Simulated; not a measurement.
A structure of fcc Cu (1 1 1) on diamond (1 1 1) (film strained to the substrate, faces as cut) off equilibrium:

```yaml
crystal:
  lattice:
    - [2.52547, 0.00000, 0.02959]
    - [1.26273, 2.18712, 0.01465]
    - [0.50968, -0.73086, 25.22732]
  atoms:
    - { symbol: C, position: [0.92101, 0.24649, 0.05817] }
    - { symbol: C, position: [0.59587, 0.90862, 0.04023] }
    - { symbol: C, position: [0.21753, 0.60057, 0.14038] }
    - { symbol: C, position: [0.89347, 0.26149, 0.12020] }
    - { symbol: C, position: [0.51447, 0.95733, 0.22218] }
    - { symbol: C, position: [0.19072, 0.61758, 0.20175] }
    - { symbol: C, position: [0.81099, 0.31649, 0.30385] }
    - { symbol: C, position: [0.48733, 0.97641, 0.28343] }
    - { symbol: C, position: [0.10536, 0.67909, 0.38553] }
    - { symbol: C, position: [0.78191, 0.33850, 0.36510] }
    - { symbol: C, position: [0.39705, 0.04480, 0.46707] }
    - { symbol: C, position: [0.07400, 0.70376, 0.44690] }
    - { symbol: C, position: [0.68730, 0.41142, 0.54701] }
    - { symbol: C, position: [0.36338, 0.07106, 0.52915] }
    - { symbol: Cu, position: [0.59378, 0.50631, 0.62523] }
    - { symbol: Cu, position: [0.75752, 0.94732, 0.70951] }
    - { symbol: Cu, position: [0.00887, 0.32992, 0.79383] }
    - { symbol: Cu, position: [0.29237, 0.67100, 0.87808] }
    - { symbol: Cu, position: [0.62049, 0.93837, 0.96202] }
```

These are PBE (plane waves to 420 eV, PAW) values and carry that method's errors. Scalar-relativistic, without spin–orbit coupling; the runs are not spin-polarised. Its k-point mesh 14×14×1, Fermi–Dirac width 0.05 eV.

What forces act on the atoms (eV/Å, in the order given), and what is the pressure?


| atom | Fx | Fy | Fz |
|---|---|---|---|
| C1 | 0.018 | 0.012 | -0.049 |
| C2 | -0.022 | -0.091 | 0.222 |
| C3 | 0.025 | 0.011 | -0.011 |
| C4 | 0.000 | 0.006 | 0.396 |
| C5 | 0.030 | 0.007 | -0.065 |
| C6 | -0.014 | 0.037 | 0.085 |
| C7 | 0.015 | 0.035 | -0.035 |
| C8 | -0.025 | 0.026 | 0.029 |
| C9 | -0.009 | 0.041 | -0.087 |
| C10 | -0.013 | 0.009 | 0.070 |
| C11 | -0.006 | -0.007 | -0.387 |
| C12 | -0.014 | 0.003 | 0.012 |
| C13 | 0.002 | -0.079 | -0.174 |
| C14 | 0.002 | -0.003 | 0.004 |
| Cu15 | -0.091 | 0.103 | 0.529 |
| Cu16 | 0.044 | -0.069 | 0.152 |
| Cu17 | 0.008 | -0.058 | -0.002 |
| Cu18 | 0.011 | -0.084 | -0.148 |
| Cu19 | 0.040 | 0.103 | -0.541 |

Pressure: 3.63 GPa.
